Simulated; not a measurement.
This concerns the formation energy of the neutral Be_i in AlN (wurtzite, P6₃mc). Reaction: Be (hcp) + 36 AlN (wurtzite) → cell A.

Cell A: a supercell of 72 sites of AlN (wurtzite, P6₃mc) with Be off the lattice sites (3 N at 1.78 Å); spin state with PBE: run without spin, k-point mesh 3×3×2.
```yaml
crystal:
  lattice:
    - [9.38928, 0.00000, 0.00000]
    - [-4.69464, 8.13136, 0.00000]
    - [0.00000, 0.00000, 10.03480]
  atoms:
    - { symbol: Al, position: [0.22226, 0.11064, 0.24986] }
    - { symbol: Al, position: [0.11073, 0.22217, 0.49982] }
    - { symbol: N, position: [0.22208, 0.11081, 0.44082] }
    - { symbol: N, position: [0.11116, 0.22174, 0.18797] }
    - { symbol: Al, position: [0.22191, 0.11099, 0.74779] }
    - { symbol: Al, position: [0.11103, 0.22187, 0.99796] }
    - { symbol: N, position: [0.22173, 0.11116, 0.93956] }
    - { symbol: N, position: [0.11071, 0.22219, 0.69011] }
    - { symbol: Al, position: [0.21754, 0.44211, 0.25061] }
    - { symbol: Al, position: [0.11073, 0.55523, 0.49982] }
    - { symbol: N, position: [0.21772, 0.44219, 0.43716] }
    - { symbol: N, position: [0.11116, 0.55609, 0.18797] }
    - { symbol: Al, position: [0.22046, 0.44357, 0.74548] }
    - { symbol: Al, position: [0.11103, 0.55582, 0.99796] }
    - { symbol: N, position: [0.21966, 0.44316, 0.93862] }
    - { symbol: N, position: [0.11071, 0.55519, 0.69011] }
    - { symbol: Al, position: [0.22226, 0.77828, 0.24986] }
    - { symbol: Al, position: [0.10965, 0.88816, 0.50236] }
    - { symbol: N, position: [0.22208, 0.77794, 0.44082] }
    - { symbol: N, position: [0.11141, 0.88904, 0.18848] }
    - { symbol: Al, position: [0.22191, 0.77758, 0.74779] }
    - { symbol: Al, position: [0.10928, 0.88797, 0.99766] }
    - { symbol: N, position: [0.22173, 0.77724, 0.93956] }
    - { symbol: N, position: [0.10555, 0.88611, 0.69320] }
    - { symbol: Al, position: [0.55461, 0.11064, 0.24986] }
    - { symbol: Al, position: [0.44474, 0.22325, 0.50236] }
    - { symbol: N, position: [0.55495, 0.11081, 0.44082] }
    - { symbol: N, position: [0.44385, 0.22148, 0.18848] }
    - { symbol: Al, position: [0.55531, 0.11099, 0.74779] }
    - { symbol: Al, position: [0.44492, 0.22362, 0.99766] }
    - { symbol: N, position: [0.55566, 0.11116, 0.93956] }
    - { symbol: N, position: [0.44679, 0.22735, 0.69320] }
    - { symbol: Al, position: [0.55393, 0.44164, 0.25026] }
    - { symbol: Al, position: [0.44046, 0.55356, 0.49245] }
    - { symbol: N, position: [0.55475, 0.44327, 0.43807] }
    - { symbol: N, position: [0.44148, 0.55407, 0.19600] }
    - { symbol: Al, position: [0.56585, 0.46547, 0.74260] }
    - { symbol: Al, position: [0.42875, 0.54771, 0.01161] }
    - { symbol: N, position: [0.56114, 0.45605, 0.94682] }
    - { symbol: N, position: [0.43068, 0.54867, 0.67711] }
    - { symbol: Al, position: [0.55393, 0.77896, 0.25026] }
    - { symbol: Al, position: [0.44474, 0.88816, 0.50236] }
    - { symbol: N, position: [0.55475, 0.77815, 0.43807] }
    - { symbol: N, position: [0.44385, 0.88904, 0.18848] }
    - { symbol: Al, position: [0.56585, 0.76705, 0.74260] }
    - { symbol: Al, position: [0.44492, 0.88797, 0.99766] }
    - { symbol: N, position: [0.56114, 0.77176, 0.94682] }
    - { symbol: N, position: [0.44679, 0.88611, 0.69320] }
    - { symbol: Al, position: [0.89079, 0.11535, 0.25061] }
    - { symbol: Al, position: [0.77767, 0.22217, 0.49982] }
    - { symbol: N, position: [0.89070, 0.11517, 0.43716] }
    - { symbol: N, position: [0.77680, 0.22174, 0.18797] }
    - { symbol: Al, position: [0.88933, 0.11243, 0.74548] }
    - { symbol: Al, position: [0.77707, 0.22187, 0.99796] }
    - { symbol: N, position: [0.88973, 0.11324, 0.93862] }
    - { symbol: N, position: [0.77770, 0.22219, 0.69011] }
    - { symbol: Al, position: [0.89079, 0.44211, 0.25061] }
    - { symbol: Al, position: [0.77933, 0.55356, 0.49245] }
    - { symbol: N, position: [0.89070, 0.44219, 0.43716] }
    - { symbol: N, position: [0.77882, 0.55407, 0.19600] }
    - { symbol: Al, position: [0.88933, 0.44357, 0.74548] }
    - { symbol: Al, position: [0.78519, 0.54771, 0.01161] }
    - { symbol: N, position: [0.88973, 0.44316, 0.93862] }
    - { symbol: N, position: [0.78422, 0.54867, 0.67711] }
    - { symbol: Al, position: [0.89126, 0.77896, 0.25027] }
    - { symbol: Al, position: [0.77933, 0.89243, 0.49245] }
    - { symbol: N, position: [0.88963, 0.77815, 0.43808] }
    - { symbol: N, position: [0.77882, 0.89141, 0.19600] }
    - { symbol: Al, position: [0.86743, 0.76705, 0.74260] }
    - { symbol: Al, position: [0.78519, 0.90415, 0.01161] }
    - { symbol: N, position: [0.87684, 0.77176, 0.94682] }
    - { symbol: N, position: [0.78422, 0.90222, 0.67711] }
    - { symbol: Be, position: [0.66637, 0.66652, 0.89786] }
```

Reference: Be (hcp, P6₃/mmc), 2 atoms in the cell, k-point mesh 30×30×16 on the run's own vectors. Conventional cell: a = b = 2.264 Å, c = 3.563 Å, α = β = 90.00°, γ = 120.00°.

Reference: AlN (wurtzite, P6₃mc), 72 atoms in the cell, the relaxed perfect crystal repeated, atoms not moved again, k-point mesh 3×3×2 on the run's own vectors.

Computed with an electronic-structure code (plane waves, PAW), its PAW set soft_1, cutoff 420 eV, 500 eV for r2SCAN. The structures are at rest with PBE, within the held lattices; other levels are single points on them. HSE06 runs on coarser k-point meshes, mended by the PBE difference between the two meshes. Some cells are metallic or hold partly filled levels, where a hybrid on a coarse mesh is less sure. Neutral cells; Fermi-Dirac smearing of at most 0.10 eV in the solids, energies taken to zero width. The lattices are those relaxed with PBE, so at other levels the solids can be strained, which adds to the spread. Larger cells are relaxed from a start prepared with the learned potential CHGNet, on a coarser mesh till forces fall under 0.03 eV/Å, which some starts already meet. A dispersion term (D3(BJ), or D4 for r2SCAN) was computed beside these levels and is taken off wherever the name lacks it. Space groups of crystals are read within 0.01 Å. No zero-point or thermal terms. No structure search was made; lower ones may exist. Values are for these cell sizes. Mesh and cell size may move defect energies by 0.1 eV or more. The value holds for the reservoirs listed; other chemical potentials shift it. Cell A has symmetry P3m1 within 0.02 Å and got no random move, so less symmetric positions, which may lie lower, weren't tried.

What value does r2SCAN give?

5.33 eV, for Be (hcp) + 36 AlN (wurtzite) → cell A.

List the value at the remaining levels and say how far they part.


```tsv
Method	value (eV)	less r2SCAN
HSE06	5.21	-0.12
```

The levels shown span 0.12 eV, from HSE06 (5.21) to r2SCAN (5.33).

The program is a code for electronic structure.
